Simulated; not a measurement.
Functionals compared on N on the 1x1 (0001) surface of W2C (cut with top plane 3 W), one in a 1x1 cell, started at the site 'hollow W-W-W over C at depth 3.5 Å', in the program (plane waves, PAW). The structure was relaxed with PBE; the other rows are single points on it, each with its references at the same level. Cutoff 420 eV.

Host crystal: W2C, a metal or without a clear band gap (PBE).

Slab: 18 atoms, 7.0 Å thick at the start under the adsorbate (thin: gaps and levels are the slab's own); k 6x6x1, smearing 0.1 eV, dipole-corrected; 8 atoms held, the rest relaxed; start symmetry kept, larger cells not searched; no spin, no spin-orbit, no U, no dispersion correction. At the end it is bonded to 3 W. In PBE it is, or lies within 0.03 eV of, the lowest of the starts that converged. These notes are the PBE run's. Adsorption energies are against ½ N2(g). A negative adsorption energy means that the adsorbate is more stable on the surface than in its reference.

| functional | adsorption energy (eV) | work function of the top face (eV) | change of the work function (eV) | rough cost of the single point |
|---|---|---|---|---|
| PBE | -2.61 | 5.27 | 0.32 | – |
| RPBE | (withheld) | (withheld) | (withheld) | roughly 60 core-seconds |

Problem. Fill in the missing entries.

Solution. 
- RPBE, adsorption energy (eV): -2.32
- RPBE, work function of the top face (eV): 5.13
- RPBE, change of the work function (eV): 0.31

The program is a first-principles code.
